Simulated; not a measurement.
Band offsets of CdS less ZnSe at a (001) junction, both in the zinc blende type (CdS held in this type, which need not be the stable form) on the lattice of ZnSe, plain interfaces, from a 6/6 superlattice relaxed at PBE. Every level ran on that geometry; hybrids on coarser meshes.

Levels used, each named beside its values: PBE (plane waves to 420 eV, PAW); r2SCAN (plane waves to 500 eV, PAW); HSE06 (plane waves to 420 eV, PAW). Geometries and values that name no level are of the first. Scalar-relativistic, without spin–orbit coupling; PBE gaps are too small against experiment. Its k-point mesh 6×6×1, Fermi–Dirac width 0.01 eV. HSE06 ran on meshes of its own (5×5×4, 5×5×3, 4×4×1); its edges and gaps are taken over the mesh and over extra points off it, mostly where PBE has its edges.

```json
[
 {"level": "PBE", "valence offset (eV)": "-0.33", "conduction offset (eV)": "-0.49", "alignment": "type II"},
 {"level": "r2SCAN", "valence offset (eV)": "-0.37", "conduction offset (eV)": "-0.65", "alignment": "type II"},
 {"level": "HSE06 edges, PBE line-up", "valence offset (eV)": "[?]", "conduction offset (eV)": "[?]", "alignment": "[?]"},
 {"level": "HSE06", "valence offset (eV)": "[?]", "conduction offset (eV)": "[?]", "alignment": "–"}
]
```

Task: Fill in the missing entries.

Result: 
- HSE06 edges, PBE line-up, valence offset (eV): -0.34
- HSE06 edges, PBE line-up, conduction offset (eV): -0.60
- HSE06 edges, PBE line-up, alignment: type II
- HSE06, valence offset (eV): -0.41
- HSE06, conduction offset (eV): -0.67

Against the last row, PBE's valence offset differs by +0.08 eV and its conduction offset by +0.18 eV (PBE less that row).
